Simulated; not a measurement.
Reference: BeSe (F-43m), PBEsol, rigid bands (plane waves, PAW, scalar-relativistic); axes and stresses refer to this cell.

```yaml
crystal:
  lattice:
    - [0.00000, 2.56432, 2.56432]
    - [2.56432, 0.00000, 2.56432]
    - [2.56432, 2.56432, 0.00000]
  atoms:
    - { symbol: Be, position: [0.00000, 0.00000, 0.00000] }
    - { symbol: Se, position: [0.25000, 0.25000, 0.25000] }
```

hole conductivity mass: 0.55 mₑ
electron conductivity mass: 0.35 mₑ
Seebeck coefficient, p-type 1e19 cm⁻³: 372 μV/K

Task: Change: spin-orbit coupling switched on. What happens to hole conductivity mass, electron conductivity mass, Seebeck coefficient, p-type 1e19 cm⁻³?

Result: hole conductivity mass rises to 0.56 mₑ; electron conductivity mass moves little, to 0.35 mₑ; Seebeck coefficient, p-type 1e19 cm⁻³ decreases to 290 μV/K.

Masses are for dilute carriers at 300 K, harmonic means over directions unless an axis is named. Seebeck coefficients are for the stated density at 300 K, with one relaxation time for all states and whether or not that doping can be reached. Spin-orbit coupling is left out unless a row names it; without it the p-type Seebeck coefficient here comes out far too high, while the hole conductivity mass barely changes.
